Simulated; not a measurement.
Here is the system:

```
SrTiO3
1.0
    5.67827     0.00000     0.00000
    2.83914     4.91753     0.00000
    2.83914    -1.63918     2.24639
Sr Ti O
1 1 3
Direct
  0.00000   0.00000   0.00000
  0.00000   0.50000   0.50000
  0.50000   0.00000   0.00000
  0.00000   0.50000   0.00000
  0.50000   0.50000   0.00000
```

No spin polarisation.

All numbers come from DFT with PBE, PAW potentials and a 420 eV plane-wave cutoff, scalar-relativistic without spin-orbit coupling. k-mesh 8×8×8 (Γ-centred); smearing 0.05 eV (Fermi–Dirac).

### Question
What electron mass does the calculation give?

### Answer
0.71 mₑ out of plane, 0.54 mₑ in plane (at Γ).

### Question
What mean in-plane stress (compression positive) does the calculation give?

### Answer
-6.6 GPa.

The levels and masses belong to the bands next to the band gap. The cells carry an imposed strain or load. Effective masses come from finite differences of ±0.01 Å⁻¹. No phonon test of stability was made. The final runs are not spin-polarised. The cell was made from SrTiO3 in the cubic perovskite structure (space group Pm-3m, No. 221) by this change: biaxial strain +2.00 %, plane normal [111], relaxed out of plane. Many cubic perovskites are stable only at high temperature; tilts and polar distortions were not tested.
